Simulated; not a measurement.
ZnO under load (space group Imm2): band-edge transport data

```yaml
crystal:
  lattice:
    - [0.01786, 2.29811, 2.23679]
    - [2.29811, 0.01786, 2.23679]
    - [2.31598, 2.31598, 0.00000]
  atoms:
    - { symbol: Zn, position: [0.99810, 0.99810, 0.00190] }
    - { symbol: O, position: [0.75190, 0.75190, 0.74810] }
```

The numbers are results of PBEsol with spin-orbit coupling, rigid bands (plane waves, PAW), not measurements. Condition of this run: uniaxial stress along [110] of -2 GPa (compression positive) (the target of the relaxation). Geometry: cell and atoms relaxed with PBEsol, then loaded as said.

```yaml
band_gap: 0.54 eV
electron conductivity mass (300 K, dilute): 0.140 (x), 0.140 (y), 0.129 (z) mₑ
hole conductivity mass (300 K, dilute): 1.56 (x), 1.56 (y), 1.29 (z) mₑ
effective density of states N_c (300 K): 1.1e18 cm⁻³
effective density of states N_v (300 K): 5.1e19 cm⁻³
density_of_states_mass_electrons: 0.126 mₑ
density_of_states_mass_holes: 1.61 mₑ
Seebeck coefficient, n-type 1e19 cm⁻³, 300 K: -84 μV/K
best n-type power factor at 300 K for τ = 10 fs (best axis; densities from 1e16 to 1e21 cm⁻³ tried, whether or not they can be reached): 1.38 μW/(cm·K²) at 3e18 cm⁻³
Seebeck coefficient, p-type 1e19 cm⁻³, 300 K: 410 μV/K
```

The masses are given along the Cartesian axes. Under this load the principal axes in the xy plane are [110] and [1-10], along which the masses differ, though x and y are equal by symmetry.

Rigid bands; masses and Seebeck coefficients take one relaxation time τ for all states and one kind of carrier; polarons and phonon drag are left out.

The crystal is zinc-blende ZnO, whose symmetry the tension along [110] lowers to Imm2. Zinc blende is a metastable form; the one stable at room temperature and pressure is wurtzite (space group No. 186).
